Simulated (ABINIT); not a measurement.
# A self-consistent single point of YMg₃ (P-6m2, 4 atoms in the cell) with ABINIT

Method: LDA (PW92), norm-conserving pseudopotentials (PseudoDojo nc-sr-04 LDA standard) (plane waves; ABINIT 10.0.3).

Input:

```
# YMg3, PseudoDojo nc-sr-04 LDA standard
pp_dirpath "./"
pseudos "Y.upf, Mg.upf"
acell 3*1.0 Angstrom
rprim
         3.3079897832    0.0000000503    0.0000000000
        -1.6539949352    2.8648031626    0.0000000000
         0.0000000000    0.0000000000   10.9322900000
natom 4
ntypat 2
znucl 39 12
typat 1 2 2 2
xred
         0.6666666667    0.3333333333    0.5000000000
         0.6666666667    0.3333333333    0.0000000000
         0.3333333333    0.6666666667    0.2421200000
         0.3333333333    0.6666666667    0.7578800000
ecut 42 Ha
occopt 7
tsmear 0.00367493
nband 28
kptopt 1
ngkpt 12 12 4
nshiftk 1
shiftk 0 0 0
nstep 60
tolvrs 1.0e-12
prtwf 0
prtden 0
prtvol 1
enunit 1
```

Output, abridged:

```
 Symmetries : space group P-6 m 2 (#187); Bravais hP (primitive hexag.)

 -outvars: echo values of preprocessed input variables --------
            acell      1.8897261329E+00  1.8897261329E+00  1.8897261329E+00 Bohr
             ecut      4.20000000E+01 Hartree
           enunit           1
              ixc       -1012
         kptrlatt       12    0    0      0   12    0      0    0    4
          kptrlen      7.50143369E+01
            natom           4
            nband          28
            ngfft          40      40     125
             nkpt          57
            nstep          60
             nsym          12
           ntypat           2
           occopt           7
            rprim      3.3079897832E+00  5.0300000000E-08  0.0000000000E+00
                      -1.6539949352E+00  2.8648031626E+00  0.0000000000E+00
                       0.0000000000E+00  0.0000000000E+00  1.0932290000E+01
          spgroup         187
           tolvrs      1.00000000E-12
           tsmear      3.67493000E-03 Hartree
            typat      1  2  2  2
             xred      6.6666666670E-01  3.3333333330E-01  5.0000000000E-01
                       6.6666666670E-01  3.3333333330E-01  0.0000000000E+00
                       3.3333333337E-01  6.6666666663E-01  2.4212000000E-01
                       3.3333333337E-01  6.6666666663E-01  7.5788000000E-01
            znucl       39.00000   12.00000

== DATASET  1 ==================================================================

 Real(R)+Recip(G) space primitive vectors, cartesian coordinates (Bohr,Bohr^-1):
 R(1)=  6.2511947  0.0000001  0.0000000  G(1)=  0.1599694  0.0923584  0.0000000
 R(2)= -3.1255975  5.4136934  0.0000000  G(2)= -0.0000000  0.1847168  0.0000000
 R(3)=  0.0000000  0.0000000 20.6590341  G(3)=  0.0000000  0.0000000  0.0484050
 Unit cell volume ucvol=  6.9914411E+02 bohr^3
 Angles (23,13,12)=  9.00000000E+01  9.00000000E+01  1.20000000E+02 degrees

 getcut: wavevector=  0.0000  0.0000  0.0000  ngfft=  40  40 125
         ecut(hartree)=     42.000   => boxcut(ratio)=   2.05742

12 -1012 2 -1 1724                            pspcod,pspxc,lmax,lloc,mmax
     nproj     2     2     2

12 -1012 1 -1 1510                            pspcod,pspxc,lmax,lloc,mmax
     nproj     2     2     0

   1.89406443E+03                                ecore*ucvol(ha*bohr**3)

 newkpt: prtvol=0 or 1, do not print more k-points.
_setup2: Arith. and geom. avg. npw (full set) are    9090.064    9090.045

--- !BeginCycle
solver: {iscf: 7, nstep: 60, nline: 4, wfoptalg: 0, }
tolerances: {tolvrs: 1.00E-12, }
...

     iter   Etot(hartree)      deltaE(h)  residm     vres2
 ETOT  1  -217.87362335885    -2.179E+02 2.725E-01 5.000E+04
 ETOT  2  -218.33798393335    -4.644E-01 1.727E-02 2.545E+04
 ETOT  3  -218.69219575123    -3.542E-01 9.522E-03 2.576E+00
 ETOT  4  -218.69238128682    -1.855E-04 7.994E-03 3.582E-01
 ETOT  5  -218.69239713703    -1.585E-05 7.695E-04 3.420E-01
 ETOT  6  -218.69240141785    -4.281E-06 4.891E-04 8.729E-03
 ETOT  7  -218.69240154704    -1.292E-07 1.675E-04 4.830E-05
 ETOT  8  -218.69240154858    -1.534E-09 2.120E-04 2.098E-05
 ETOT  9  -218.69240154890    -3.209E-10 9.037E-05 3.040E-06
 ETOT 10  -218.69240154894    -4.394E-11 1.105E-04 3.762E-08
 ETOT 11  -218.69240154894     2.956E-12 1.414E-04 1.236E-11
 ETOT 12  -218.69240154894    -3.524E-12 1.271E-04 9.765E-14

 At SCF step   12       vres2   =  9.76E-14 < tolvrs=  1.00E-12 =>converged.

 Cartesian components of stress tensor (hartree/bohr^3)
  sigma(1 1)=  7.62189033E-05  sigma(3 2)=  0.00000000E+00
  sigma(2 2)=  7.62189032E-05  sigma(3 1)=  0.00000000E+00
  sigma(3 3)=  1.08942059E-04  sigma(2 1)=  5.36803258E-14

 ----iterations are completed or convergence reached----

 reduced coordinates (array xred) for    4 atoms
       0.666666666700      0.333333333300      0.500000000000
       0.666666666700      0.333333333300      0.000000000000
       0.333333333367      0.666666666633      0.242120000000
       0.333333333367      0.666666666633      0.757880000000
 cartesian forces (eV/Angstrom) at end:
    1     -0.00000000000000     0.00000000000000    -0.00000000000000
    2     -0.00000000000000     0.00000000000000    -0.00000000000000
    3      0.00000000000000     0.00000000000000    -0.04150447315237
    4     -0.00000000000000    -0.00000000000000     0.04150447315237
 frms,max,avg= 1.6944130E-02 4.1504473E-02   0.000E+00  0.000E+00  0.000E+00 e/A
 length scales=  1.889726132886  1.889726132886  1.889726132886 bohr
              =  1.000000000000  1.000000000000  1.000000000000 angstroms
 Fermi (or HOMO) energy (eV) =   4.61727   Average Vxc (eV)=  -9.13466
 Eigenvalues (   eV  ) for nkpt=  57  k points:
 kpt#   1, nband= 28, wtk=  0.00174, kpt=  0.0000  0.0000  0.0000 (reduced coord)
 -70.80697  -70.63840  -70.63839  -38.22892  -38.22848  -38.22848  -38.06613  -38.06613
 -38.06612  -38.06612  -38.05665  -38.05541  -37.75132  -17.85374  -17.34132  -17.34132
  -1.63222   -0.33014    0.17537    2.88080    3.69418    6.42733    6.78280    6.78280
   9.20420    9.20420    9.83966   12.61074
 prteigrs : prtvol=0 or 1, do not print more k-points.

--- !EnergyTerms
comment             : Components of total free energy in Hartree
kinetic             :  1.12839107279782E+02
hartree             :  7.24767167000953E+01
xc                  : -3.09245757512744E+01
Ewald energy        : -1.08604321907621E+02
psp_core            :  2.70911878289811E+00
local_psp           : -2.16965714416024E+02
non_local_psp       : -5.02220583088536E+01
internal            : -2.18691727620997E+02
'-kT*entropy'       : -6.73927946793442E-04
total_energy        : -2.18692401548944E+02
total_energy_eV     : -5.95092288581358E+03
band_energy         : -4.66687932226387E+01
...

-Cartesian components of stress tensor (GPa)         [Pressure= -2.5634E+00 GPa]
- sigma(1 1)=  2.24243718E+00  sigma(3 2)=  0.00000000E+00
- sigma(2 2)=  2.24243717E+00  sigma(3 1)=  0.00000000E+00
- sigma(3 3)=  3.20518549E+00  sigma(2 1)=  1.57932945E-09

 Calculation completed.
```

The run converged in 12 iterations.

The starting cell comes from a database of computed structures (which also holds hypothetical and non-ambient phases and stackings), without a prior relaxation at this level.

Cost on one core of a shared machine: roughly 6 min.
